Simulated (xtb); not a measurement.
xtb 6.7.1, GFN1-xTB: CO[Si](C)(OC)[N](C)[Ge]([CH3])([CH3])[CH3], 33 atoms. The geometry is a generated start, not checked to be a minimum at this level.

```json
{
 "run_flags": "--grad",
 "method": "GFN1-xTB",
 "--acc": "1 (default)",
 "--etemp (K)": "300 (default)",
 "basis_functions": "102",
 "valence_electrons": "74"
}
```

One run each on 1 thread. Values of broydamp tried: 0.02, 0.05, 0.1, 0.2, 0.4 (default), 0.6, 0.8, 1.

Q: Which value of broydamp needs the fewest SCC iterations, and what happens away from it?

A: Fewest SCC iterations, within one of each other: 0.2 with 13, 0.4 (default) with 12. The count rises to 25 at 0.02. All converge to one solution.

```json
[
 {"broydamp": "0.02", "SCC iterations": "25", "end": "same solution"},
 {"broydamp": "0.05", "SCC iterations": "20", "end": "same solution"},
 {"broydamp": "0.1", "SCC iterations": "15", "end": "same solution"},
 {"broydamp": "0.2", "SCC iterations": "13", "end": "same solution"},
 {"broydamp": "0.4 (default)", "SCC iterations": "12", "end": "same solution"},
 {"broydamp": "0.6", "SCC iterations": "14", "end": "same solution"},
 {"broydamp": "0.8", "SCC iterations": "16", "end": "same solution"},
 {"broydamp": "1", "SCC iterations": "19", "end": "same solution"}
]
```
